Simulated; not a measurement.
Start of a relaxation of (Si,Sn) alloy cell SnSi7 (diamond start), prepared with a machine-learned potential:

```
CELL_PARAMETERS angstrom
      0.00035     5.62951     5.62799
      5.62834     0.00000     5.62834
      5.62799     5.62951     0.00035
ATOMIC_POSITIONS crystal
  Si 0.99904 0.00301 0.99904
  Si 0.99987 0.00013 0.49987
  Si 0.99904 0.49890 0.99904
  Sn 0.00216 0.49784 0.50216
  Si 0.49987 0.00013 0.99987
  Si 0.49904 0.00301 0.49904
  Sn 0.50216 0.49784 0.00216
  Si 0.49904 0.49890 0.49904
  Si 0.12566 0.12434 0.12566
  Si 0.13277 0.10038 0.63277
  Si 0.10868 0.64132 0.10868
  Si 0.13277 0.63407 0.63277
  Si 0.63277 0.10038 0.13277
  Si 0.62566 0.12434 0.62566
  Si 0.63277 0.63407 0.13277
  Si 0.60868 0.64132 0.60868
```

Calculation: PBE (plane waves to 420 eV, PAW). No spin–orbit coupling. Its k-point mesh 4×4×4, Fermi–Dirac width 0.01 eV.

Held fixed: nothing of the cell; free forces relaxed under 0.03 eV/Å.

Question: What does it relax into, and how much energy is released?

Answer: The energy falls by 0.073 eV, and the end has space group Amm2, which the start had and the run cannot lower.

```
CELL_PARAMETERS angstrom
      0.00441     5.62512     5.61298
      5.61739     0.00000     5.61739
      5.61298     5.62512     0.00441
ATOMIC_POSITIONS crystal
  Si 0.99969 0.00020 0.99969
  Si 0.00088 0.99912 0.50088
  Si 0.99969 0.50042 0.99969
  Sn 0.00031 0.49969 0.50031
  Si 0.50088 0.99912 0.00088
  Si 0.49969 0.00020 0.49969
  Sn 0.50031 0.49969 0.00031
  Si 0.49969 0.50042 0.49969
  Si 0.12579 0.12421 0.12579
  Si 0.13123 0.10599 0.63123
  Si 0.11118 0.63882 0.11118
  Si 0.13123 0.63155 0.63123
  Si 0.63123 0.10599 0.13123
  Si 0.62579 0.12421 0.62579
  Si 0.63123 0.63155 0.13123
  Si 0.61118 0.63882 0.61118
```
